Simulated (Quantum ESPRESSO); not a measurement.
# Predicting one run from its neighbours: the energy against the mesh, BAs (R3m, 2 atoms in the cell)

```xyz
2
Lattice="0.0000 2.3828 2.3828 2.3828 0.0000 2.3828 2.3828 2.3828 0.0000" Properties=species:S:1:pos:R:3 pbc="T T T"
B      0.0289     0.0289     0.0289
As     1.1914     1.1914     1.1914
```

Method: PBE, SSSP 1.1.2 efficiency (PBE) pseudopotentials (plane waves; Quantum ESPRESSO).

Base settings: ecutwfc = 40 Ry; ecutrho = 320 Ry; occupations = smearing; smearing = fermi-dirac; degauss = 0.00147 Ry; potentials = {B: b_pbe_v1.4.uspp.F.UPF, As: As.pbe-n-rrkjus_psl.0.2.UPF}; K_POINTS = automatic 9 9 9 0 0 0; conv_thr = 1e-10 Ry; mixing_beta = 0.4.

The last step of the ladder, which sets the zero, is K_POINTS = automatic 26 26 26 0 0 0.

The starting cell has typed, rounded lattice constants, without a prior relaxation at this level. Its lattice was rescaled by up to half a per cent. One atom was moved a little off its site on purpose. In the cell shown, with a pressure of about 5 GPa the cell is away from its equilibrium volume at this level.

The meshes are centred on Γ.

In a gapped crystal the sum over the mesh converges exponentially with the size of the supercell that the mesh stands for: ln(ΔF) = a + b·N.

| K_POINTS | divisions along the first axis | F less the last step's (meV/atom) | ln of it |
|---|---|---|---|
| automatic 5 5 5 0 0 0 | 5 | 28.98 | 3.367 |
| automatic 6 6 6 0 0 0 | 6 | ? | ? |
| automatic 7 7 7 0 0 0 | 7 | 3.55 | 1.267 |
| automatic 8 8 8 0 0 0 | 8 | 1.33 | 0.285 |
| automatic 9 9 9 0 0 0 | 9 | 0.52 | -0.654 |

Problem. Fit the line to the 4 rows given and predict the withheld one.

Solution. Means: x̄ = 7.2500, ȳ = 1.0663. Σ(x − x̄)(y − ȳ) = -8.823 and Σ(x − x̄)² = 8.750, so b = -1.008 and a = ȳ − b·x̄ = 8.3743; each further division cuts the miss by a factor of 2.7. The largest residual of the fitted rows is 0.051. At x = 6 the line gives 2.326, that is 10.2 meV/atom. The run gave 9.87 meV/atom, a miss of 0.33 meV/atom (3 %). The table is a window of a longer ladder. The rows were chosen because the form fits them, the withheld one included, so this shows the method and is no test of the form.

Left out of this page: 12 runs of the series outside the window shown, repeating another row's setting, or not comparable.
